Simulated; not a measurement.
# The (000-1) surface of wurtzite ZnO, O-terminated, 2x2 with 2 Cl on 4 top atoms (bottom of the slab: 2 H on 4 bottom sites)

Method: r2SCAN, at the PBE geometry (plane waves to 500 eV, PAW).

Slab: 44 atoms, 14.5 Å thick at the start with caps and adatoms; k 4x4x1, smearing 0.025 eV, dipole-corrected; single point; no symmetry held, on the structure that PBE left; no spin, no spin-orbit, no U. It is one candidate, not shown to be the stable structure of the face.

```
Quantity                                                                        Result
-----------------------------------------------  -------------------------------------
gap of the slab on its k-mesh                                                  0.52 eV
highest filled level below the top vacuum level                                5.45 eV
cost                                             about 7 core-minutes (a rough figure)
```
